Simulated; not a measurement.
```yaml
crystal:
  lattice:
    - [4.37151, 0.00000, 0.00000]
    - [-2.18576, 3.78584, 0.00000]
    - [0.00000, 0.00000, 25.03194]
  atoms:
    - { symbol: In, position: [0.00000, 0.00000, 0.00005] }
    - { symbol: As, position: [0.00000, 0.00000, 0.10744] }
    - { symbol: In, position: [0.66667, 0.33333, 0.14313] }
    - { symbol: As, position: [0.66667, 0.33333, 0.25008] }
    - { symbol: In, position: [0.33333, 0.66667, 0.28580] }
    - { symbol: As, position: [0.33333, 0.66667, 0.39281] }
    - { symbol: In, position: [0.00000, 0.00000, 0.42854] }
    - { symbol: As, position: [0.00000, 0.00000, 0.53555] }
    - { symbol: In, position: [0.66667, 0.33333, 0.57127] }
    - { symbol: As, position: [0.66667, 0.33333, 0.67824] }
    - { symbol: In, position: [0.33333, 0.66667, 0.71416] }
    - { symbol: As, position: [0.33333, 0.66667, 0.82156] }
    - { symbol: In, position: [0.66667, 0.33333, 0.85723] }
    - { symbol: As, position: [0.66667, 0.33333, 0.96413] }
```

Calculation: PBE (plane waves to 420 eV, PAW). Spin–orbit coupling is left out; PBE gaps are too small against experiment. Its k-point mesh 12×12×2, Fermi–Dirac width 0.01 eV.

Which polytype is this, and how does it compare with the cubic form?

InAs 7H (hcccchc), stacking ACBACBC, hexagonality 29 %, space group P3m1 (a stacking that need not occur in nature); +2.5 meV/atom against 3C, layer spacing over a = 0.8180 (ideal 0.8165).
